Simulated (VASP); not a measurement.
**CaF2: transverse stress against strain**

CaF2 (fluorite, Fm-3m, 13.516 Å³/atom and stress up to 0.27 GPa in the relaxed cell, cube axes along x, y and z) under an equal strain ε along x and y, with z held. r2SCAN in VASP (plane waves, PAW), 600 eV, 10×10×10 Γ-centred mesh, Gaussian smearing 0.05 eV; ions are relaxed, or left where forces stay under 0.02 eV/Å, within the symmetry of each cell. Stress is positive for a compressed cell.

Here s stands for strain and y for stress zz.

| strain (%) | stress zz (GPa) |
|---|---|
| -3.00 | ? |
| -1.50 | 1.40 |
| -1.00 | 0.81 |
| -0.50 | 0.25 |
| 0.00 | -0.27 |
| 0.50 | -0.75 |
| 1.00 | -1.19 |
| 1.50 | -1.60 |

Taking a straight line for y over the 7 complete rows: Means: s 0, y -0.193. About the means, the sum of products is -7.0000 and the sum of squares of s is 7.0000; the slope is their ratio. Least squares gives y = -0.193 - 1.0000·s. Residuals (row less fit): 0.093, 0.003, -0.057, -0.077, -0.057, 0.003, 0.093; standard error 0.077 (degrees of freedom: 5). The slope gives the elastic constant 2C12 = 100 ± 3 GPa (± standard error of the fit, which holds the terms cut off).

Problem. Estimate the missing y (s = -3.00); what did the run itself give?

Solution. y = -0.193 - 1.0000 × (-3.0) = 2.807 GPa. The calculation gives 3.41 GPa, 0.603 GPa above the prediction (12.0 % of the range of y in the table). The row lies outside the fitted rows, so this is an extrapolation. From the scatter of the fitted rows alone, a prediction at this place has a standard error of 0.120 GPa, so the miss is 5.0 times that.

A polynomial of degree 2 through the 12 other runs of the series gives 3.38 there, so most of the miss is curvature that the fit leaves out. Rows are the converged runs of the series near zero and its far end, less any whose ions stayed unrelaxed beside relaxed ones; series whose fitted rows scatter by over a few per cent of the range, as at a crossing or softening among them, aren't shown in this form. Most that stay on the fit to the last digits aren't either.
